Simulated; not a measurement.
Start from BiOF (space group P4/nmm, No. 129; a = 3.737 Å, c = 6.163 Å). Axes: x, y, z lie along a, b, c of the conventional cell.

All numbers come from plane-wave PAW DFT at the PBEsol level (unnamed code 420 eV), scalar-relativistic without spin-orbit coupling.

Modification: biaxial strain −4.08 %, plane normal [001], relaxed out of plane (Cartesian); in-plane vectors clamped, the third vector and the atoms free.

Question: What does the calculation give for the in-plane stress and ratio −ε⊥/ε∥ after the change?

Answer: The mean in-plane stress (compression positive) comes out as +9.0 GPa; the ratio −ε⊥/ε∥ comes out as 1.12.

Whether these cells are dynamically stable was not tested.
